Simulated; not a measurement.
Subject: the energy of the reaction as written. Reaction: 4 cell B → cell A + 1/2 O2 (gas). A negative value means that the right-hand side lies lower.

Cell A: a stack of composition Mg12Fe40O11 on the in-plane vectors of Fe (bcc, Im-3m) (100), but not a cut of that crystal, 63 atoms, square cell of 5.66 Å (32.1 Å²), symmetry P4/mmm within 0.02 Å, 20.4 Å thick under 16 Å of vacuum, so it may be strained; planes from bottom to top: Fe4 × 5 | Mg4O4 | Mg4O3 | Mg4O4 | Fe4 × 5; a model cell; spin state with PBE: moments up on 20 and down on 20 atoms, net moment 0.0 μB a cell, k-point mesh 6×6×1.
```yaml
crystal:
  lattice:
    - [5.66368, 0.00000, 0.00000]
    - [0.00000, 5.66368, 0.00000]
    - [0.00000, 0.00000, 35.95116]
  atoms:
    - { symbol: Fe, position: [0.99886, 0.99886, 0.21614] }
    - { symbol: Fe, position: [0.25000, 0.25000, 0.25450] }
    - { symbol: Fe, position: [0.00232, 0.00232, 0.29544] }
    - { symbol: Fe, position: [0.25000, 0.25000, 0.33733] }
    - { symbol: Fe, position: [0.98910, 0.98910, 0.37442] }
    - { symbol: O, position: [0.00106, 0.00106, 0.43838] }
    - { symbol: Mg, position: [0.25000, 0.25000, 0.42998] }
    - { symbol: Mg, position: [0.00123, 0.00123, 0.50000] }
    - { symbol: O, position: [0.00106, 0.00106, 0.56162] }
    - { symbol: Mg, position: [0.25000, 0.25000, 0.57002] }
    - { symbol: Fe, position: [0.98910, 0.98910, 0.62558] }
    - { symbol: Fe, position: [0.25000, 0.25000, 0.66267] }
    - { symbol: Fe, position: [0.00232, 0.00232, 0.70456] }
    - { symbol: Fe, position: [0.25000, 0.25000, 0.74550] }
    - { symbol: Fe, position: [0.99886, 0.99886, 0.78386] }
    - { symbol: Fe, position: [0.99886, 0.50114, 0.21614] }
    - { symbol: Fe, position: [0.25000, 0.75000, 0.25473] }
    - { symbol: Fe, position: [0.00232, 0.49768, 0.29544] }
    - { symbol: Fe, position: [0.25000, 0.75000, 0.33557] }
    - { symbol: Fe, position: [0.98910, 0.51090, 0.37442] }
    - { symbol: O, position: [0.00106, 0.49894, 0.43838] }
    - { symbol: Mg, position: [0.25000, 0.75000, 0.43645] }
    - { symbol: O, position: [0.25000, 0.75000, 0.50000] }
    - { symbol: Mg, position: [0.00123, 0.49877, 0.50000] }
    - { symbol: O, position: [0.00106, 0.49894, 0.56162] }
    - { symbol: Mg, position: [0.25000, 0.75000, 0.56355] }
    - { symbol: Fe, position: [0.98910, 0.51090, 0.62558] }
    - { symbol: Fe, position: [0.25000, 0.75000, 0.66443] }
    - { symbol: Fe, position: [0.00232, 0.49768, 0.70456] }
    - { symbol: Fe, position: [0.25000, 0.75000, 0.74527] }
    - { symbol: Fe, position: [0.99886, 0.50114, 0.78386] }
    - { symbol: Fe, position: [0.50114, 0.99886, 0.21614] }
    - { symbol: Fe, position: [0.75000, 0.25000, 0.25473] }
    - { symbol: Fe, position: [0.49768, 0.00232, 0.29544] }
    - { symbol: Fe, position: [0.75000, 0.25000, 0.33557] }
    - { symbol: Fe, position: [0.51090, 0.98910, 0.37442] }
    - { symbol: O, position: [0.49894, 0.00106, 0.43838] }
    - { symbol: Mg, position: [0.75000, 0.25000, 0.43645] }
    - { symbol: O, position: [0.75000, 0.25000, 0.50000] }
    - { symbol: Mg, position: [0.49877, 0.00123, 0.50000] }
    - { symbol: O, position: [0.49894, 0.00106, 0.56162] }
    - { symbol: Mg, position: [0.75000, 0.25000, 0.56355] }
    - { symbol: Fe, position: [0.51090, 0.98910, 0.62558] }
    - { symbol: Fe, position: [0.75000, 0.25000, 0.66443] }
    - { symbol: Fe, position: [0.49768, 0.00232, 0.70456] }
    - { symbol: Fe, position: [0.75000, 0.25000, 0.74527] }
    - { symbol: Fe, position: [0.50114, 0.99886, 0.78386] }
    - { symbol: Fe, position: [0.50114, 0.50114, 0.21614] }
    - { symbol: Fe, position: [0.75000, 0.75000, 0.25490] }
    - { symbol: Fe, position: [0.49768, 0.49768, 0.29544] }
    - { symbol: Fe, position: [0.75000, 0.75000, 0.33383] }
    - { symbol: Fe, position: [0.51090, 0.51090, 0.37442] }
    - { symbol: O, position: [0.49894, 0.49894, 0.43838] }
    - { symbol: Mg, position: [0.75000, 0.75000, 0.43726] }
    - { symbol: O, position: [0.75000, 0.75000, 0.50000] }
    - { symbol: Mg, position: [0.49877, 0.49877, 0.50000] }
    - { symbol: O, position: [0.49894, 0.49894, 0.56162] }
    - { symbol: Mg, position: [0.75000, 0.75000, 0.56274] }
    - { symbol: Fe, position: [0.51090, 0.51090, 0.62558] }
    - { symbol: Fe, position: [0.75000, 0.75000, 0.66617] }
    - { symbol: Fe, position: [0.49768, 0.49768, 0.70456] }
    - { symbol: Fe, position: [0.75000, 0.75000, 0.74510] }
    - { symbol: Fe, position: [0.50114, 0.50114, 0.78386] }
```

Cell B: a stack of composition Mg3Fe10O3 built on Fe (bcc, Im-3m) (100), with 10 atoms on that crystal's sites, 16 atoms, square cell of 2.83 Å (8.0 Å²), symmetry P4/mmm within 0.02 Å, 20.3 Å thick under 16 Å of vacuum, in-plane vectors held at the crystal's, which may strain the added film; planes from bottom to top: Fe × 5 | MgO × 3 | Fe × 5; spin state with PBE: moments up on 5 and down on 5 atoms, net moment 0.0 μB a cell, k-point mesh 16×16×1.
```
CELL_PARAMETERS angstrom
      2.83184     0.00000     0.00000
      0.00000     2.83184     0.00000
      0.00000     0.00000    35.95116
ATOMIC_POSITIONS crystal
  Fe 0.00000 0.00000 0.21776
  Fe 0.50000 0.50000 0.25628
  Fe 0.00000 0.00000 0.29698
  Fe 0.50000 0.50000 0.33709
  Fe 0.00000 0.00000 0.37593
  O  0.00000 0.00000 0.43842
  Mg 0.50000 0.50000 0.43687
  O  0.50000 0.50000 0.50000
  Mg 0.00000 0.00000 0.50000
  O  0.00000 0.00000 0.56158
  Mg 0.50000 0.50000 0.56313
  Fe 0.00000 0.00000 0.62407
  Fe 0.50000 0.50000 0.66291
  Fe 0.00000 0.00000 0.70302
  Fe 0.50000 0.50000 0.74372
  Fe 0.00000 0.00000 0.78224
```
Directions of the spins with PBE, in the order of the atoms (0 for none): + + + + + 0 0 0 0 0 0 - - - - -.

Reference: an isolated O2 molecule (triplet) in a box of 11 × 11 × 13 Å.

All numbers come from an electronic-structure code, plane waves with PAW, the program's default PAW set, cutoff 420 eV, 500 eV for r2SCAN. The structures are at rest with PBE, within the held lattices; other levels are single points on them. Neutral cells; Fermi-Dirac smearing of at most 0.10 eV in the solids, energies taken to zero width. The lattices are those relaxed with PBE or held as stated, so at other levels the solids can be strained, which adds to the spread. Larger cells are relaxed on a coarser mesh till forces fall under 0.03 eV/Å, which some starts already meet. A dispersion term (D3(BJ), or D4 for r2SCAN) was computed beside these levels and is taken off wherever the name lacks it. The PAW files were made for PBE and serve at the other functionals too. Space groups of crystals are read within 0.01 Å. Nuclei at rest; no vibrational terms. No structure search was made; lower ones may exist. No Hubbard U is applied. Spin states are those reached from the starting moments, not proven ground states. No correction for cell size. The cells' k-point meshes differ in density, so the last digit is unsettled. Cell A has symmetry P4/mmm within 0.02 Å and got no random move, so less symmetric positions, which may lie lower, weren't tried. Cell B has symmetry P4/mmm within 0.02 Å and got no random move, so less symmetric positions, which may lie lower, weren't tried.

Q: Predict the value from r2SCAN.

A: 7.27 eV, for 4 cell B → cell A + 1/2 O2 (gas).

Q: How does the value move with the functional?

A: 
```
Functional  value (eV)  less r2SCAN
----------  ----------  -----------
PBE               6.32        -0.95
```

The levels shown span 0.95 eV, from PBE (6.32) to r2SCAN (7.27).
